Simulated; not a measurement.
Start of a relaxation of wurtzite GaN strained to zinc-blende BAs (strained as in a stack):

```
CELL_PARAMETERS angstrom
      3.18899    -0.08959     0.00000
     -0.14594     5.13305     0.00000
     -1.59450     0.04479     2.80829
ATOMIC_POSITIONS crystal
  Ga 0.33333 0.49963 0.66667
  Ga 0.66667 0.99963 0.33333
  N  0.33333 0.87637 0.66667
  N  0.66667 0.37637 0.33333
```

Computed with PBE (plane waves to 420 eV, PAW). Spin–orbit coupling is left out. Its k-point mesh 10×5×10, Fermi–Dirac width 0.01 eV.

Held fixed: cell quantities a, b, gamma; free forces relaxed under 0.02 eV/Å.

Task: What does it relax into, and how much energy is released?

Result: The energy falls by 0.014 eV, and the end has space group Cc, which the start had and the run cannot lower.

```
CELL_PARAMETERS angstrom
      3.18899    -0.08959     0.00000
     -0.14594     5.13305     0.00000
     -1.59450     0.04479     2.81339
ATOMIC_POSITIONS crystal
  Ga 0.33737 0.49793 0.66742
  Ga 0.66995 0.99793 0.33258
  N  0.33194 0.87807 0.67121
  N  0.66074 0.37807 0.32879
```
